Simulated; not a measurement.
This concerns the energy of one form of Si over another. The value is E(A) − E(B), in meV per atom.

A: Si (P6₄22), 3 atoms in the cell; this is a structure built by hand that this text hasn't matched to a measured one, k-point mesh 12×12×8 on the run's own vectors.
```
Si
1.0
    3.90522     0.00000     0.00000
   -1.95261     3.38202     0.00000
    0.00000     0.00000     4.11644
Si
3
Direct
  0.49998   0.00000   0.33333
  0.00000   0.49998   0.66667
  0.50002   0.50002   0.00000
```

B: Si (diamond, Fd-3m), 2 atoms in the cell, k-point mesh 10×10×10 on the run's own vectors.
```
Si
1.0
    0.00000     2.73499     2.73499
    2.73499     0.00000     2.73499
    2.73499     2.73499     0.00000
Si
2
Direct
  0.75000   0.75000   0.75000
  0.50000   0.50000   0.50000
```

Plane-wave PAW calculations with the program, its default PAW set, cutoff 420 eV. The structures are at rest with PBE; other levels are single points on them. HSE06 runs on coarser k-point meshes, mended by the PBE difference between the two meshes. Neutral cells; Fermi-Dirac smearing of at most 0.05 eV in the solids, energies taken to zero width. The lattices are those relaxed with PBE, so at other levels the solids can be strained, which adds to the spread. A dispersion term (D3(BJ), or D4 for r2SCAN) was computed beside these levels and is taken off wherever the name lacks it. Static lattices, no vibrational contributions. The state moves with the level: A is free of partly filled levels with HSE06 but metallic or partly filled with PBE. No phonons were computed, so the higher form may be unstable once its symmetry is let go.

Q: What value does PBE give?

A: 202 meV/atom for A less B, so Si (diamond, Fd-3m) (B) lies lower.

Q: What do the other levels give, and how wide is the spread?

A: 
| Functional | value (meV/atom) | less PBE |
|---|---|---|
| HSE06 | 223 | 21 |

The levels span 21 meV/atom, from PBE (202) to HSE06 (223).
